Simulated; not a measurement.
This input is the reference run, TlBr in the CsCl type structure (space group Pm-3m, No. 221), computed with DFT with PBE, PAW potentials and a 420 eV plane-wave cutoff, without spin-orbit coupling:

Input:
```yaml
crystal:
  lattice:
    - [4.0532152698, 0, 0]
    - [0, 4.0532152698, 0]
    - [0, 0, 4.0532152698]
  atoms:
    - { symbol: Tl, position: [0, 0, 0] }
    - { symbol: Br, position: [0.5, 0.5, 0.5] }
basis: { ecutwfc: 420, ecutrho_ratio: 4, xc_grid: 2, fft_grid_basis: typed }
kpoints: { mp_grid: { grid: [8, 8, 8] } }
hamiltonian:
  xc: pbe
  dispersion: none
  pseudopotentials: { kind: paw }
scf: { occupations: { method: fermi_dirac, width: 0.05 }, convergence: { dr2_threshold: 0.0000000002 } }
output: { forces: true, stress: true }
checkpoint: { write: state.ck, write_every: 1000 }
```

Q: Write the input for this change: compressive biaxial strain of 2.08 % in the plane normal to [111], as in epitaxy on a mismatched substrate; the out-of-plane cell vector and the atoms relax.

A: 
Input:
```yaml
crystal:
  lattice:
    - [5.612884076, 0, 0]
    - [2.806442038, 4.8609001984, 0]
    - [2.806442038, -1.6203000661, 2.3644622263]
  atoms:
    - { symbol: Tl, position: [0, 0, 0] }
    - { symbol: Br, position: [0, 0.5, 0.5] }
basis: { ecutwfc: 420, ecutrho_ratio: 4, xc_grid: 2, fft_grid_basis: typed }
kpoints: { mp_grid: { grid: [8, 8, 8] } }
hamiltonian:
  xc: pbe
  dispersion: none
  pseudopotentials: { kind: paw }
scf: { occupations: { method: fermi_dirac, width: 0.05 } }
relax: { f_tol: 0.005, max_steps: 50, cell: { stress_tol: 0.01, fix: [a, b, gamma] } }
output: { forces: true, stress: true }
checkpoint: { write: state.ck, write_every: 1000 }
```
This is the input that was run; other choices of cell and start would serve too.

Stability against distortions was not tested.
